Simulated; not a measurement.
Consider the reaction energy. Reaction: HfO2 (P2₁/c) + ZrCl4 (gas) → ZrO2 (P2₁/c) + HfCl4 (gas). Negative: the products are lower in energy.

ZrO2 (P2₁/c), 12 atoms in the cell, k-point mesh 8×8×6 on the run's own vectors.
```xyz
12
Lattice="5.1895 0.0000 -0.0120 0.0000 5.2421 0.0000 -0.8921 0.0000 5.3037" Properties=species:S:1:pos:R:3 pbc="T T T"
Zr     3.0537     5.0125     4.1811
Zr     1.2437     0.2296     1.1106
Zr     0.7977     2.3915     3.7625
Zr     3.4997     2.8506     1.5292
O     -0.4210     0.9102     4.5073
O      4.7184     4.3319     0.7844
O      4.2724     3.5313     3.4363
O      0.0251     1.7109     1.8554
O      2.8273     1.3459     0.1232
O      1.4701     3.8962     5.1685
O      1.9162     3.9670     2.5167
O      2.3813     1.2751     2.7750
```

HfO2 (P2₁/c), 12 atoms in the cell, k-point mesh 8×8×8 on the run's own vectors.
```cif
data_Hf4O8
_chemical_formula_sum 'Hf4 O8'
_space_group_name_H-M_alt 'P21/c'
_space_group_IT_number 14
_space_group_name_Hall '-P 2ybc'
_cell_length_a 5.16079
_cell_length_b 5.21227
_cell_length_c 5.35164
_cell_angle_alpha 90.000
_cell_angle_beta 99.652
_cell_angle_gamma 90.000
loop_
_atom_site_label
_atom_site_type_symbol
_atom_site_symmetry_multiplicity
_atom_site_Wyckoff_symbol
_atom_site_fract_x
_atom_site_fract_y
_atom_site_fract_z
_atom_site_occupancy
Hf1 Hf 4 e 0.27575 0.04286 0.20842 1
O1 O 4 e 0.55086 0.25721 0.02327 1
O2 O 4 e 0.06716 0.32870 0.34841 1
```

An isolated HfCl4 molecule (singlet) in a box of 14 × 14 × 15 Å.

An isolated ZrCl4 molecule (singlet) in a box of 14 × 14 × 15 Å.

All numbers come from an electronic-structure code, plane waves with PAW, the program's default PAW set, cutoff 420 eV, 500 eV for r2SCAN. The structures are at rest with PBE; other levels are single points on them. HSE06 runs on coarser k-point meshes, mended by the PBE difference between the two meshes. Neutral cells; Fermi-Dirac smearing of at most 0.05 eV in the solids, energies taken to zero width. The lattices are those relaxed with PBE, so at other levels the solids can be strained, which adds to the spread. A dispersion term (D3(BJ), or D4 for r2SCAN) was computed beside these levels and is taken off wherever the name lacks it. Nuclei at rest; no vibrational terms. No structure search was made; lower ones may exist. Spin-orbit coupling is left out.

Q: What is the computed value (HSE06)?

A: 0.08 eV, for HfO2 (P2₁/c) + ZrCl4 (gas) → ZrO2 (P2₁/c) + HfCl4 (gas).

Q: How does the value move with the functional?

A: 
```
Level   value (eV)  less HSE06
------  ----------  ----------
r2SCAN        0.11        0.03
```

The levels span only 0.03 eV, too little to tell them apart.
